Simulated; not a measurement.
GaP under load (space group R3m), r2SCAN with spin-orbit coupling, rigid bands. Condition of this run: uniaxial stress along [111] of -4.2 GPa (compression positive) (the target of the relaxation). Band gap 1.70 eV, N_c = 6.03e19 cm⁻³ and N_v = 1.13e19 cm⁻³ at 300 K, direction-averaged conductivity masses of 0.355 mₑ (electrons) and 0.422 mₑ (holes). Take k_BT = 0.02585 eV.

### Question
What built-in voltage has an abrupt junction with N_A = 1e16 and N_D = 1e17 cm⁻³, all dopants ionised?

### Answer
V_bi = E_g/e − (k_BT/e) ln(N_c N_v/(N_A N_D)) = 1.70 − 0.02585 × 13.43 = 1.35 V, for the computed gap.

### Question
Find the intrinsic carrier density and the intrinsic Fermi level.

### Answer
n_i = √(N_c N_v) exp(−E_g/2k_BT) = 2.61e19 × exp(−32.88) = 1.4e5 cm⁻³. The level lies (k_BT/2) ln(N_v/N_c) = -22 meV from mid-gap (positive towards the conduction band). Each 0.1 eV added to the gap lowers n_i by a factor of 6.9.

### Question
What thermal injection velocity √(2k_BT/πm) limits a ballistic channel, estimated with the direction-averaged masses?

### Answer
9.03e6 cm/s for electrons and 8.28e6 cm/s for holes, a ratio of √(m_h/m_e) = 1.09, for dilute carriers. Under this stress the masses along [111] and across it differ strongly, and in opposite senses for electrons and holes, so a real channel's velocities and even their order depend on its direction.

Rigid bands with the computed gap; masses take one relaxation time for all states. Geometry: cell and atoms relaxed with PBEsol.
